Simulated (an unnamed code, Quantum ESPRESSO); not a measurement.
An unnamed-code input for a self-consistent single point of La3Mg (I4/mmm, 4 atoms in the cell) (DFT, LDA (PW92), plane waves, PAW files made with PBE):

Unnamed-code input:
```yaml
# La3Mg
crystal:
  lattice:
    - [-2.475882, 2.475882, 5.124812]
    - [2.475882, -2.475882, 5.124812]
    - [2.475882, 2.475882, -5.124812]
  atoms:
    - { symbol: La, position_ang: [0.000000, 0.000000, 5.124812] }
    - { symbol: La, position_ang: [2.475882, 0.000000, 2.562406] }
    - { symbol: La, position_ang: [0.000000, 2.475882, 2.562406] }
    - { symbol: Mg, position_ang: [0.000000, 0.000000, 0.000000] }
basis:
  ecutwfc: 30.9 Ry
kpoints:
  mp_grid: { grid: [6, 6, 6] }
hamiltonian:
  xc: lda
  pseudopotentials: { paw: { folder: ./paw }, kind: paw }
scf:
  occupations: { method: gaussian, width: 0.01 Ry }
output:
  forces: true
  eigenvalues: true
  stress: true
```

Q: Translate this input to Quantum ESPRESSO.

A: One input that does it (others would too):

```fortran
&control
  calculation = 'scf'
  prefix = 'scf'
  outdir = './work'
  pseudo_dir = './'
  tprnfor = .true.
  tstress = .true.
/
&system
  ibrav = 0
  nat = 4
  ntyp = 2
  ecutwfc = 40
  ecutrho = 200
  occupations = 'smearing'
  smearing = 'gauss'
  degauss = 0.0099958
/
&electrons
  conv_thr = 1.0d-9
  mixing_beta = 0.7
/
ATOMIC_SPECIES
La   138.9055  la_lda_v1.uspp.F.UPF
Mg    24.3050  mg_lda_v1.4.uspp.F.UPF
ATOMIC_POSITIONS crystal
La    0.5000000000    0.5000000000    0.0000000000
La    0.2500000000    0.7500000000    0.5000000000
La    0.7500000000    0.2500000000    0.5000000000
Mg    0.0000000000    0.0000000000    0.0000000000
K_POINTS automatic
6 6 6  0 0 0
CELL_PARAMETERS angstrom
  -2.4758820000     2.4758820000     5.1248120000
   2.4758820000    -2.4758820000     5.1248120000
   2.4758820000     2.4758820000    -5.1248120000
```

Basis, cutoffs, solver keys and any potentials are the target program's own. This input uses DFT, LDA (PZ), plane waves, GBRV 1.5 ultrasoft (LDA) pseudopotentials. LDA parametrisations can differ slightly between programs. The width in Ry is rounded to four decimals. Both were run: pressure -1.61 GPa in the unnamed code and -1.42 in Quantum ESPRESSO. The unnamed code's pressure is the one without its finite-basis correction.

On the unnamed code: the starting cell comes from a database of computed structures (which also holds hypothetical and non-ambient phases and stackings), without a prior relaxation at this level. For this run, on top of that: lattice scaled by 0.98.

On Quantum ESPRESSO: the starting cell comes from a database of computed structures (which also holds hypothetical and non-ambient phases and stackings), without a prior relaxation at this level. For this run, on top of that: lattice scaled by 0.98.
